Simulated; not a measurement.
Start from PbI2 in the CdI2 type structure (space group P-3m1, No. 164; a = 4.439 Å, c = 6.741 Å; layered). Axes: x lies along a and z along c of the hexagonal cell.

Modification: uniaxial stress, 1 GPa compression along z; all other stress components relax to zero.

Levels (PAW): PBEsol-D3(BJ) (420 eV, no SOC); HSE06 (420 eV, spin-orbit coupling left out).

The geometry is relaxed with PBEsol-D3(BJ).

- PBEsol-D3(BJ) lowest conduction level above the VBM at special points: A 1.82 eV; Γ 2.19 eV; M 2.53 eV

**Question.** What does HSE06 give at this geometry for the lowest conduction level above the VBM at special points?

**Answer.** The lowest conduction level above the VBM at special points becomes A 2.59 eV; Γ 2.93 eV; M 3.30 eV (PBEsol-D3(BJ): A 1.82 eV; Γ 2.19 eV; M 2.53 eV).

Single points use the geometry relaxed with PBEsol-D3(BJ). HSE06 gaps are upper bounds (no full band path). The levels and masses belong to the bands next to the band gap. Load acts through the strain it causes; cell and atoms are relaxed under it. Beyond what the load breaks, stability against distortions was not tested.
